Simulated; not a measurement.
We look at the reaction energy. Reaction: YbO (gas) → Yb (fcc) + O (atom). Negative: the products are lower in energy.

Yb (fcc, Fm-3m), 1 atom in the cell; spin state with PBE: no moments, k-point mesh 20×20×20 on the run's own vectors. Conventional cell: a = b = c = 5.2314 Å, α = β = γ = 90.00°.

An isolated O atom (triplet) in a box of 11 × 11 × 12 Å.

An isolated YbO molecule (singlet) in a box of 11 × 11 × 14 Å.

All numbers come from an electronic-structure code, plane waves with PAW, the program's default PAW set, cutoff 500 eV. The structures are at rest with PBE; other levels are single points on them. Neutral cells; Fermi-Dirac smearing of at most 0.10 eV in the solids, energies taken to zero width. The lattices are those relaxed with PBE, so at other levels the solids can be strained. A dispersion term (D3(BJ), or D4 for r2SCAN) was computed beside these levels and is taken off wherever the name lacks it. Nuclei at rest; no vibrational terms. Spin-orbit coupling is left out. Runs with 4f elements can settle in higher electronic states, so these values are less sure.

Q: What is the computed value (r2SCAN)?

A: 2.84 eV, for YbO (gas) → Yb (fcc) + O (atom).
